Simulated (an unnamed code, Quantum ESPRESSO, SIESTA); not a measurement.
Code comparison for As (R-3m, 2 atoms in the cell)

Self-consistent single point.

```xyz
2
Lattice="3.6804 -1.8800 0.0000 3.6804 1.8800 0.0000 2.7200 0.0000 3.1114" Properties=species:S:1:pos:R:3 pbc="T T T"
As     2.2883     0.0000     0.7063
As     7.7924     0.0000     2.4051
```

Shared settings, as the unnamed code writes them: kpoints.mp_grid.grid = 7 7 7; magnetization.spin_orbit = true; scf.occupations.method = fermi_dirac; scf.occupations.width = 0.05 eV. Potentials and cutoffs stand in the table.

```
code                                                                                                                                                                   model  pressure (GPa)  largest force (eV/Å)       cutoff
----------------  ----------------------------------------------------------------------------------------------------------------------------------------------------------  --------------  --------------------  -----------
SIESTA            GGA PBE with spin-orbit coupling, numerical atomic orbitals TZP, PseudoDojo PBE fully relativistic norm-conserving potentials (rewritten from UPF to PSML)               –                 0.986  grid 300 Ry
unnamed                                                                                                                      PBE with spin-orbit coupling, default PAW files            3.13                 0.195      default
Quantum ESPRESSO                                                                           PBE, spin-orbit coupling, PSlibrary fully relativistic PAW (PBE) pseudopotentials            3.30                 0.237        30 Ry
```

A dash marks a value that a program does not give, or that is left out as unsure.

The spread over the programs that give each value: pressure within 0.17 GPa; largest force within 0.791 eV/Å.

SIESTA uses small atom-centred bases, whose incompleteness enters pressures, forces and empty levels differently from a plane-wave cutoff. The unnamed code's pressure is given at a fixed set of plane waves, as the other plane-wave codes print theirs. In the force vectors, SIESTA (by 0.770) lies more than 0.08 eV/Å from the median of the plane-wave programs.

The starting cell has typed, rounded lattice constants, without a prior relaxation at this level.

Left out of this page: Elk and FLEUR (not drawn, or without a comparable value).

Keys are those of the unnamed code.
